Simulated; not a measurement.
Time series of an NVE run of InAs (zinc blende), cell In32As32, with the crystal as the starting point [in the run: it stayed crystalline; density 5.15 g/cm³, volume +10 % from the start crystal's, which was not relaxed with PBE, so that this is not thermal expansion alone]. All values below come from PBE (plane waves, PAW, Γ point only). Free energies are counted from the first row's. On the run's last frame a denser k-mesh moved the forces by 0.041 eV/Å rms, the static pressure by -0.62 GPa and the free energy by -53 meV/atom, which is about how far such values are converged.

```
t (fs)  F − F0 (eV)  E_kin (eV)  P (GPa)
------  -----------  ----------  -------
0.0           0.000       5.329    -0.11
48.0         -0.675       6.003     0.17
96.0         -1.452       6.779    -0.10
144.0        -0.455       5.784    -0.07
192.0        -0.535       5.862    -0.01
240.0        -0.358       5.685    -0.06
288.0        -0.964       6.291    -0.14
336.0        -0.526       5.855     0.35
384.0        -0.921       6.249     0.13
432.0        -0.435       5.764    -0.02
480.0        -0.585       5.912     0.07
528.0        -0.312       5.640    -0.09
576.0        -0.553       5.881    -0.01
624.0        -0.875       6.203     0.19
672.0        -0.910       6.238     0.12
720.0        -0.715       6.043     0.06
768.0        -0.587       5.915     0.10
816.0        -0.062       5.391     0.12
864.0        -0.838       6.165    -0.06
912.0        -0.680       6.007     0.02
960.0        -1.064       6.390     0.12
1008.0       -0.461       5.789     0.06
1056.0       -0.533       5.861    -0.07
1104.0       -0.720       6.048     0.05
1152.0       -0.223       5.551     0.15
1200.0       -1.156       6.481     0.02
1248.0       -0.730       6.058     0.14
1296.0       -0.640       5.969     0.06
1344.0       -0.920       6.247    -0.10
1392.0       -0.373       5.701     0.02
1440.0       -0.658       5.985     0.13
1488.0       -0.009       5.337     0.21
1536.0       -1.251       6.577    -0.08
1584.0       -0.560       5.889     0.05
1632.0       -1.314       6.639    -0.03
1680.0       -0.129       5.457     0.03
1728.0       -0.665       5.992     0.06
1776.0       -0.414       5.742     0.09
1824.0       -1.159       6.487     0.03
1872.0       -1.392       6.719    -0.01
1920.0       -0.226       5.554     0.04
1968.0       -0.203       5.531    -0.02
2016.0       -0.030       5.357     0.02
2064.0       -1.187       6.515    -0.01
2112.0       -0.831       6.159     0.11
2160.0       -1.258       6.585     0.00
2208.0       -0.404       5.733     0.04
2256.0       -0.671       5.998     0.05
2304.0        0.215       5.114     0.13
2352.0       -1.105       6.432     0.03
2400.0       -0.484       5.813     0.18
```

Q: Estimate the mean temperature and pressure of the run and judge its energy conservation.

A: With 3N − 3 = 189 degrees of freedom, T = 2⟨E_kin⟩/((3N − 3)k_B) = 735 ± 3 K over all steps; mean pressure 0.04 ± 0.01 GPa; F + E_kin drifts by 0.00 meV/atom per ps, negligible against the kinetic energy.
